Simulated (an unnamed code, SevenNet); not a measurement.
For TiRh (P4/mmm, No. 123), the machine-learned potential SevenNet-l3i5 (trained on PBE and PBE+U data) gives:

| Item | Value |
|---|---|
| equilibrium lattice constant a | 2.958 Å |
| lattice parameter c | 3.441 Å |

Problem. What does r²SCAN in the unnamed code (plane waves, PAW) give for the same quantities?

Solution. 
- lattice constant a: 2.945 Å (decreases by 0.4 %)
- lattice parameter c: 3.396 Å (shrinks by 1.3 %)

Changes are worked out from the printed values.

Unless a cell is named, each level is at its own relaxed cell (SevenNet-l3i5 15.06, r²SCAN 14.72 Å³/atom).

The crystal itself was run without spin with r²SCAN; a magnetic state was not tried in these runs.

The unnamed code's density-functional and Hartree–Fock values are scalar-relativistic unless marked +SOC, with PAW data made under PBE.

The unnamed code is a quantum-chemistry and plane-wave program.
